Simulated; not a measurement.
Consider a (110) superlattice of 7 layers of GaAs and 7 of MgSe (both in the zinc blende type), in-plane lattice that of MgSe; the cell holds Ga7As7Mg7Se7 (MgSe held in this type, which need not be the stable form).

All values below come from PBE (plane waves to 420 eV, PAW). Scalar-relativistic, without spin–orbit coupling; PBE gaps are too small against experiment. Its k-point mesh 7×5×1, Fermi–Dirac width 0.01 eV.

**Question.** Predict its period and gap.

**Answer.** The period is 28.84 Å. The in-plane lattice vector is 4.239 Å and the strain of bulk GaAs held on this lattice, in plane and along the normal is +4.34 %, then -1.73 %. The PBE gap of the superlattice over the mesh and listed points off it is 0.32 eV.
